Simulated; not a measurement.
Base system: Mg$_{2}$Ge in the anti-fluorite structure (space group Fm-3m, No. 225; a = 6.421 Å). Axes: x, y, z lie along the cube axes.

The values are results of PBE, PAW, 420 eV (no SOC), not measurements.

Base values:

* **Valence-band top at Γ**: 0.00, 0.00, 0.00 eV

It is then changed as follows: biaxial strain +1.25 %, plane normal [111], relaxed out of plane (Cartesian); in-plane vectors clamped, the third vector and the atoms free.

Q: How does this affect the valence-band top at Γ, energy relative to the base, in-plane stress and out-of-plane strain?

A: The valence-band top at Γ (three highest levels, from the VBM) goes from 0.00, 0.00, 0.00 eV to 0.00, -0.09, -0.09 eV; the energy increases by 2.4 meV/atom; the mean in-plane stress (compression positive) is -1.4 GPa; the out-of-plane strain is -0.52 %.

The levels and masses belong to the bands next to the band gap. Whether these cells are dynamically stable was not tested.
